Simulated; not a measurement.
Band structure of a (100) slab of Pt (cut from a parent of space group no. 225; 6 atoms in the cell).

```
Pt
1.0
    2.81667     0.00000     0.00000
   -2.81667     2.81667     0.00000
    0.00000     0.00000    25.85790
Pt
6
Direct
  0.00000   0.00000   0.38563
  0.00000   0.50000   0.30938
  0.00000   0.00000   0.53812
  0.00000   0.50000   0.46187
  0.00000   0.00000   0.69062
  0.00000   0.50000   0.61437
```

Method of the run: PBE, PAW files (plane waves).

Settings: kpoints.mp_grid.grid = 9 9 1; hamiltonian.xc = pbe; hamiltonian.pseudopotentials = {kind: paw} (an earlier, softer set of the program's PAW files); scf.occupations.method = fermi_dirac; scf.occupations.width = 0.1 eV; kpoints.band_path.path = [[0.5, 0.0, 0.0], [0.0, 0.0, 0.0], [0.0, 0.5, 0.0], [0.5, 0.0, 0.0]]; kpoints.band_path.npoints = 8.

The starting cell comes from a database of computed structures (which also holds hypothetical and non-ambient phases and stackings), without a prior relaxation at this level. The slab is cut from that crystal, and its faces are unrelaxed. Its lattice was rescaled in the plane by a random factor within 2.5 % of one. Spin-orbit coupling is off. Spin polarisation is off.

Levels in eV from the Fermi level, bands 51 to 58:
```csv
point,51,52,53,54,55,56,57,58
M,0.43,0.43,1.00,1.00,2.74,2.74,4.66,4.66
Γ,-0.92,-0.78,-0.37,-0.17,-0.17,0.05,0.10,0.33
X,-0.36,-0.36,0.01,0.01,0.75,0.75,1.60,1.60
```

Bands cross the Fermi level along this path, so the cell is metallic at this level.

Keys are those of the program.
